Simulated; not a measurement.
Point defect O interstitial started as a split pair with O in an ordered model of crystalline InGaZnO4 (ordered Ga and Zn layers)

Calculation: PBE, PAW (plane waves to 420 eV). A supercell of 189 sites (3×3×1 repeats of a cell of 21 atoms) was used; the energies come from a 2×2×1 Γ-centred sampling of its zone. Site at the start: split with O(1). Finite-size correction: monopole term and site-potential alignment. Dielectric constants: PBE linear response of the host. Host gap at this level: 1.11 eV. Finite-size and sampling errors can reach tenths of an eV here. PBE underestimates the host's gap, which shifts levels and can delocalise carriers. Spin–orbit coupling is left out, which matters for these heavy elements. Each state is the lowest found from its start.

The name describes the start; the neighbours show where the atoms ended.

Charges with a result: 0, −1, −2. Others weren't obtained, and one of them could lie lower, also by skipping a charge.

```
charge         moment (μB)  point group  largest move off a lattice site (Å)  neighbours of the last O atom of the defect at the end (Å)  image correction with alignment (eV)  above the lowest spin state (eV)
------  ------------------  -----------  -----------------------------------  ----------------------------------------------------------  ------------------------------------  --------------------------------
0                      0.0           Cs                                 0.31                            O 1.46, Ga 1.84, O 2.22, In 2.31                                  0.00                              0.00
0       not spin-polarised           Cs                                 0.31                            O 1.46, Ga 1.84, O 2.22, In 2.31                                  0.00                              0.00
−1*               quenched           Cs                                 0.32                            O 1.46, Ga 1.85, O 2.22, In 2.31                                     –                              0.00
−2*     not spin-polarised            –                                 0.32                            O 1.46, Ga 1.85, O 2.22, In 2.30                                     –                              0.00
```

* At this level the carrier isn't localised at the defect: at charge −1 electrons occupy the conduction band; at charge −2 electrons occupy the conduction band. Such a state is shallow or no state of the defect, and this cell gives it no level.

Point groups are those of the whole cell at tolerances of 0.03 and 0.1 Å ("near" where only the looser one holds); none is given for unsettled states.

Starting moments that weren't kept: charge 0 began with 2 μB and ended with 0.0; charge −1 began with 1 μB and ended with 0.0.

Not the lowest form: the same atoms on another site or from another start ended lower, by 0.80 eV at charge 0.

Flagged in the runs: a doubtful potential alignment, a host whose relaxation on this sampling wasn't shown to rest, a strain field that reaches the edge of the cell.
